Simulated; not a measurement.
# BaO2 (I4/mmm, No. 139): lattice parameter a by level of theory

No measured value is used here.

| level (code) | value (Å) |
|---|---|
| LDA | 3.734 |
| PBE | (withheld) |
| PBEsol | (withheld) |
| PBE-D3(BJ) | 3.808 |
| PBE-D4 | 3.810 |
| HSE06 | 3.805 |

### Question
What belongs in the gaps?

### Answer

- PBE, value (Å): 3.835
- PBEsol, value (Å): 3.774

K meshes differ between the levels. The program's density-functional and Hartree–Fock values are scalar-relativistic unless marked +SOC, with PAW data made under PBE.
